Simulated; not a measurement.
# Convergence series on ZnGa2O4 (Fd-3m, 14 atoms in the cell)

```
Zn(GaO2)2
1.0
    0.00000     4.09694     4.09694
    4.09694     0.00000     4.09694
    4.09694     4.09694     0.00000
Zn Ga O
2 4 8
Direct
  0.50000   0.50000   0.50000
  0.75000   0.75000   0.75000
  0.12500   0.12500   0.62500
  0.12500   0.62500   0.12500
  0.12500   0.12500   0.12500
  0.62500   0.12500   0.12500
  0.88651   0.34047   0.88651
  0.36349   0.36349   0.36349
  0.34047   0.88651   0.88651
  0.36349   0.36349   0.90953
  0.88651   0.88651   0.34047
  0.90953   0.36349   0.36349
  0.88651   0.88651   0.88651
  0.36349   0.90953   0.36349
```

Method of the run: HSE06, PAW files made with PBE (plane waves).

The starting cell comes from a database of computed structures (which also holds hypothetical and non-ambient phases and stackings), without a prior relaxation at this level. Its lattice was rescaled by a random factor within 2.5 % of one. In the base run, with a pressure of about 12 GPa the cell is away from its equilibrium volume at this level. The program's pressure includes its estimate of the finite-basis (Pulay) stress.

Held fixed: basis.ecutwfc = 30.9 Ry; hamiltonian.xc = hse06; hamiltonian.pseudopotentials = {kind: paw} (the program's default PAW files); scf.occupations.method = gaussian; scf.occupations.width = 0.0007 Ry.

One setting was refined from run 1 to run 4; energies are per atom, relative to the last run.

```tsv
run	ΔF (meV/atom)	pressure (GPa)	largest force (eV/Å)	gap on the mesh (eV)	iterations
1	601.8	17.58	0.449	5.108	20
2	10.3	11.70	0.111	4.906	19
3	0.44	11.64	0.125	4.827	19
4	0.00	11.64	0.126	4.813	19
```

Question: Which keyword was swept?

Answer: Several could match; the one computed here: kpoints.mp_grid.grid, over 1 1 1, 2 2 2, 3 3 3, 4 4 4.

Keys are those of the program.
